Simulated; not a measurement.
Start of a relaxation of fcc Pt, six planes-slab (6 atoms):

```
CELL_PARAMETERS angstrom
      2.78000     0.00000     0.00000
     -1.39000     2.40755     0.00000
      0.00000     0.00000    29.34900
ATOMIC_POSITIONS crystal
  Pt 0.33333 0.66667 0.30665
  Pt 0.66667 0.33333 0.38399
  Pt 0.00000 0.00000 0.46133
  Pt 0.33333 0.66667 0.53867
  Pt 0.66667 0.33333 0.61601
  Pt 0.00000 0.00000 0.69335
```

Method: PBE+D3(BJ) (plane waves to 420 eV, PAW). No spin–orbit coupling. Its k-point mesh 21×21×1, Fermi–Dirac width 0.05 eV.

Held fixed: cell quantities c, alpha, beta; free forces relaxed under 0.01 eV/Å.

Question: What does it relax into, and how much energy is released?

Answer: The energy falls by 0.112 eV, and the end has space group P-3m1, which the start had and the run cannot lower.

```
CELL_PARAMETERS angstrom
      2.72452     0.00000     0.00000
     -1.36226     2.35950     0.00000
      0.00000     0.00000    29.34900
ATOMIC_POSITIONS crystal
  Pt 0.33333 0.66667 0.30115
  Pt 0.66667 0.33333 0.38152
  Pt 0.00000 0.00000 0.46062
  Pt 0.33333 0.66667 0.53938
  Pt 0.66667 0.33333 0.61848
  Pt 0.00000 0.00000 0.69885
```
